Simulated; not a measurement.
System: O vacancy in spinel MgAl2O4 (neutral cell). These are PBE, PAW (plane waves to 420 eV) values and carry that method's errors.

Cell of 56 host sites held at the relaxed PBE lattice; the Γ point alone; Fermi-Dirac width 0.01 eV, spin-restricted; finite-size errors left in. No zero-point or tunnelling terms. The charge state is imposed; whether it is stable for some Fermi level was not computed. Forms of the defect that were not tried may lie lower.

Barriers: single points on a 2×2×2 k-point mesh shifted by half a step at the bands' geometries (they differ from the bands' own by up to 0.61 eV, and are uncertain by about as much).

The step: a nearby O atom hops onto the vacant site. Atoms about the jump, Cartesian Å from the middle of the jump, before and after:

| atom | x0 | y0 | z0 | x1 | y1 | z1 |
|---|---|---|---|---|---|---|
| O1 | -1.03 | -1.03 | 0.11 | 1.03 | 1.03 | -0.11 |
| Al2 | -0.93 | 0.90 | 0.01 | -0.90 | 0.92 | -0.01 |
| Mg3 | 0.11 | -2.15 | -1.02 | 0.01 | -2.05 | -0.92 |
| Mg4 | 2.05 | -0.01 | 0.92 | 2.14 | -0.11 | 1.02 |
| Al5 | 1.14 | 0.90 | -2.06 | 1.13 | 0.91 | -2.04 |
| Al6 | -0.91 | -1.13 | 2.04 | -0.90 | -1.14 | 2.06 |
| O7 | -0.78 | 1.01 | -1.91 | -0.80 | 1.03 | -1.93 |
| O8 | -1.03 | 0.80 | 1.93 | -1.01 | 0.78 | 1.91 |
| O9 | 1.25 | -1.03 | -2.16 | 1.23 | -1.02 | -2.14 |
| O10 | 1.02 | -1.23 | 2.14 | 1.03 | -1.25 | 2.16 |
| O11 | 3.27 | -1.23 | -0.11 | 3.28 | -1.24 | -0.11 |
| O12 | 1.24 | -3.29 | 0.11 | 1.23 | -3.27 | 0.11 |
| O13 | -0.78 | 2.82 | -0.10 | -0.80 | 2.84 | -0.11 |
| O14 | -2.84 | 0.80 | 0.11 | -2.82 | 0.78 | 0.10 |
| Al15 | 1.14 | 2.97 | 0.01 | 1.13 | 2.97 | 0.00 |
| Al16 | -2.97 | -1.13 | 0.00 | -2.97 | -1.14 | -0.01 |
| O17 | 1.03 | 2.82 | -1.91 | 1.02 | 2.84 | -1.93 |
| O18 | -2.84 | -1.02 | 1.93 | -2.82 | -1.03 | 1.91 |
| O19 | 3.07 | 0.80 | -2.16 | 3.06 | 0.80 | -2.15 |
| O20 | -0.80 | -3.06 | 2.15 | -0.80 | -3.07 | 2.16 |
| Al21 | 3.18 | -1.13 | -2.04 | 3.16 | -1.14 | -2.04 |
| Al22 | 1.14 | -3.16 | 2.04 | 1.13 | -3.18 | 2.04 |
| Mg23 | -1.93 | -0.11 | -3.06 | -1.93 | -0.11 | -3.05 |
| Mg24 | 0.11 | 1.93 | 3.05 | 0.11 | 1.93 | 3.06 |
| O25 | -1.01 | -3.29 | -2.15 | -1.02 | -3.27 | -2.14 |
| O26 | 3.27 | 1.02 | 2.14 | 3.29 | 1.01 | 2.15 |
| O27 | -3.06 | -1.24 | -1.93 | -3.07 | -1.25 | -1.93 |
| O28 | 1.25 | 3.07 | 1.94 | 1.24 | 3.06 | 1.93 |
| Al29 | -0.91 | 2.95 | -2.04 | -0.90 | 2.97 | -2.04 |
| Al30 | -2.97 | 0.90 | 2.04 | -2.95 | 0.91 | 2.04 |

Question: Where do these atoms stand at the saddle point, and how high is it?

Answer: 
```json
[
 {"atom": "O1", "x": "0.25", "y": "-0.23", "z": "0.00"},
 {"atom": "Al2", "x": "-0.99", "y": "1.01", "z": "0.00"},
 {"atom": "Mg3", "x": "0.10", "y": "-2.00", "z": "-0.96"},
 {"atom": "Mg4", "x": "2.01", "y": "-0.08", "z": "0.96"},
 {"atom": "Al5", "x": "1.10", "y": "0.87", "z": "-2.11"},
 {"atom": "Al6", "x": "-0.85", "y": "-1.09", "z": "2.10"},
 {"atom": "O7", "x": "-0.81", "y": "1.09", "z": "-1.96"},
 {"atom": "O8", "x": "-1.07", "y": "0.82", "z": "1.95"},
 {"atom": "O9", "x": "1.27", "y": "-1.05", "z": "-2.24"},
 {"atom": "O10", "x": "1.07", "y": "-1.25", "z": "2.24"},
 {"atom": "O11", "x": "3.25", "y": "-1.22", "z": "-0.12"},
 {"atom": "O12", "x": "1.24", "y": "-3.23", "z": "0.11"},
 {"atom": "O13", "x": "-0.75", "y": "2.84", "z": "-0.08"},
 {"atom": "O14", "x": "-2.83", "y": "0.77", "z": "0.08"},
 {"atom": "Al15", "x": "1.16", "y": "3.08", "z": "-0.01"},
 {"atom": "Al16", "x": "-3.06", "y": "-1.14", "z": "0.00"},
 {"atom": "O17", "x": "1.04", "y": "2.81", "z": "-1.89"},
 {"atom": "O18", "x": "-2.79", "y": "-1.03", "z": "1.88"},
 {"atom": "O19", "x": "3.04", "y": "0.80", "z": "-2.16"},
 {"atom": "O20", "x": "-0.78", "y": "-3.03", "z": "2.15"},
 {"atom": "Al21", "x": "3.17", "y": "-1.13", "z": "-2.07"},
 {"atom": "Al22", "x": "1.15", "y": "-3.15", "z": "2.06"},
 {"atom": "Mg23", "x": "-1.94", "y": "-0.09", "z": "-3.06"},
 {"atom": "Mg24", "x": "0.10", "y": "1.96", "z": "3.05"},
 {"atom": "O25", "x": "-1.00", "y": "-3.26", "z": "-2.12"},
 {"atom": "O26", "x": "3.27", "y": "1.01", "z": "2.11"},
 {"atom": "O27", "x": "-3.06", "y": "-1.23", "z": "-1.92"},
 {"atom": "O28", "x": "1.25", "y": "3.07", "z": "1.91"},
 {"atom": "Al29", "x": "-0.90", "y": "2.99", "z": "-2.06"},
 {"atom": "Al30", "x": "-2.97", "y": "0.92", "z": "2.05"}
]
```
It lies 3.22 eV above the start and 3.22 eV above the end. The check of the saddle point's order was inconclusive, and it lies on a symmetry element of the cell, where a band can be held.
